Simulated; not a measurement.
Terminations of the (113) surface of germanium, measured from the surface '1 pair of surface atoms bonded, H on every dangling bond'. Atoms come from or go to: Br: ½ Br2(g), C: graphite, Cl: ½ Cl2(g), F: ½ F2(g), Ge: germanium, H: ½ H2(g), P: black phosphorus, Si: silicon. ΔE is the energy of forming the row's surface from that one (negative: more stable at these reservoirs); the vacuum level's shift is aligned on the shared bottom. No zero-point or thermal terms. These are constructed structures in small cells; real faces may alloy, dewet or reconstruct in larger ones, and not all known structures of the face are among them. Slabs of about 14 Å with all that they carry, Fermi-Dirac smearing of 0.025 eV. Bottom of the slabs: built like the top, H on every dangling bond, free. Relaxed from the named starts with such symmetry as they have, on meshes of like density; energies extrapolated to zero smearing; no spin-orbit coupling, no U. Spin-polarised runs, if any, are marked in brackets, and their order is one that fits the cell; the others ran without spin. Where a second, spin-polarised start was run, the lower counts. A dash marks a value that is undefined for that row (no clear gap, or no work function of a gapped slab) or was not read reliably on its mesh.

Calculation: PBE (plane waves to 420 eV, PAW).

```
surface                                                                                                                                                           atoms added per 1x1  ΔE per 1x1 (eV)  slab gap (eV)  shift of the vacuum level (eV)  work function (eV)
------------------------------------------------------------------------------------------------------------------------------------------------------  -----------------------------  ---------------  -------------  ------------------------------  ------------------
1 pair of surface atoms bonded, C on one of 4 surface atoms, no caps                                                                                            +0.5 C, -0.5 Ge, -2 H             1.85           0.38                            0.05                   –
1 pair of surface atoms bonded, H on every dangling bond                                                                                                                         none             0.00           0.75                            0.00                   –
1 pair of surface atoms bonded, Si on one of 4 surface atoms, no caps                                                                                          -0.5 Ge, -2 H, +0.5 Si       (withheld)           0.39                            0.12                   –
1 pair of surface atoms bonded, P on one of 4 atoms under the surface, H on every dangling bond [spin start, no net moment]                                           -0.5 Ge, +0.5 P             0.29              –                           -0.22                3.62
1 pair of surface atoms bonded, C on one of 4 atoms under the surface, H on every dangling bond (like top atoms buckled by 0.5 Å)                                     +0.5 C, -0.5 Ge             1.33           0.44                            0.10                   –
1 pair of surface atoms bonded, F on every dangling bond                                                                                                                   +2 F, -2 H            -5.91           0.75                            2.36                   –
1 pair of surface atoms bonded, Cl on every dangling bond                                                                                                                 +2 Cl, -2 H       (withheld)           0.73                            1.60                   –
1 pair of surface atoms bonded, Si on all atoms bonded under the surface atoms, H on every dangling bond                                                                 -2 Ge, +2 Si             0.12           0.84                            0.01                   –
1 pair of surface atoms bonded, Si on one of 4 surface atoms, Cl on every dangling bond                                                                 +2 Cl, -0.5 Ge, -2 H, +0.5 Si            -2.88           0.75                            1.48                   –
1 pair of surface atoms bonded, Br on every dangling bond                                                                                                                 +2 Br, -2 H       (withheld)           0.72                            1.22                   –
1 pair of surface atoms bonded, P on one of 4 atoms under the surface, no caps [spin start, no net moment]                                                      -0.5 Ge, -2 H, +0.5 P             0.92              –                            0.07                4.21
1 pair of surface atoms bonded, Si on all atoms bonded under the surface atoms, no caps                                                                            -2 Ge, -2 H, +2 Si             1.02           0.45                            0.11                   –
```

Question: Complete the blanks.

Answer: 
- 1 pair of surface atoms bonded, Si on one of 4 surface atoms, no caps, ΔE per 1x1 (eV): 1.00
- 1 pair of surface atoms bonded, Cl on every dangling bond, ΔE per 1x1 (eV): -2.74
- 1 pair of surface atoms bonded, Br on every dangling bond, ΔE per 1x1 (eV): -2.13
